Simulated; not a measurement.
**L1₂ (Cu3Au-type) Pd₃Fe**

The numbers are results of r²SCAN (plane waves, PAW), not measurements.

Run with plane-wave cutoff 560 eV, 14×14×14 k mesh, Fermi–Dirac smearing 0.05 eV, spin-polarised with parallel moments, scalar-relativistic PAW data made under PBE.

Cell: measured lattice: a = b = c = 3.8490 Å, α = β = γ = 90.00°.

| Quantity | Value |
|---|---|
| band gap | none |
| magnetic moment (largest site, within a sphere) | 3.56 μB |

Note: cell and atoms aren't relaxed at this level (pressure 1.8 GPa).

Moments are spin moments.

Spin–orbit coupling is not included.

Computed values are for the static lattice.

Cost on a shared machine: around 2.7 core-minutes (rough).
